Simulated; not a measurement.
(AlAs)1/(GaP)5 zinc blende (111) superlattice on GaAs

A (111) superlattice of 1 double layers of AlAs and 5 of GaP (both in the zinc blende type), in-plane lattice that of GaAs; the cell holds Al1As1Ga5P5.

The numbers are results of PBE (plane waves to 420 eV, PAW), not measurements. Spin–orbit coupling is left out; PBE gaps are too small against experiment. Its k-point mesh 9×9×2, Fermi–Dirac width 0.01 eV.

The period comes out as 18.94 Å and the in-plane lattice vector is 4.063 Å. The strain of bulk AlAs held on this lattice, in plane and along the normal is +0.31 %, then -0.16 % and the strain of bulk GaP held on this lattice, in plane and along the normal is +4.36 %, then -1.65 %. The PBE gap of the superlattice over the mesh and listed points off it is 0.73 eV.

```yaml
crystal:
  lattice:
    - [4.06308, 0.00000, 0.00000]
    - [-2.03154, 3.51873, 0.00000]
    - [0.00000, 0.00000, 18.93660]
  atoms:
    - { symbol: Al, position: [0.00000, 0.00000, 0.99827] }
    - { symbol: As, position: [0.00000, 0.00000, 0.12906] }
    - { symbol: Ga, position: [0.33333, 0.66667, 0.17328] }
    - { symbol: P, position: [0.33333, 0.66667, 0.29920] }
    - { symbol: Ga, position: [0.66667, 0.33333, 0.33832] }
    - { symbol: P, position: [0.66667, 0.33333, 0.46454] }
    - { symbol: Ga, position: [0.00000, 0.00000, 0.50344] }
    - { symbol: P, position: [0.00000, 0.00000, 0.62962] }
    - { symbol: Ga, position: [0.33333, 0.66667, 0.66858] }
    - { symbol: P, position: [0.33333, 0.66667, 0.79474] }
    - { symbol: Ga, position: [0.66667, 0.33333, 0.83378] }
    - { symbol: P, position: [0.66667, 0.33333, 0.96043] }
```
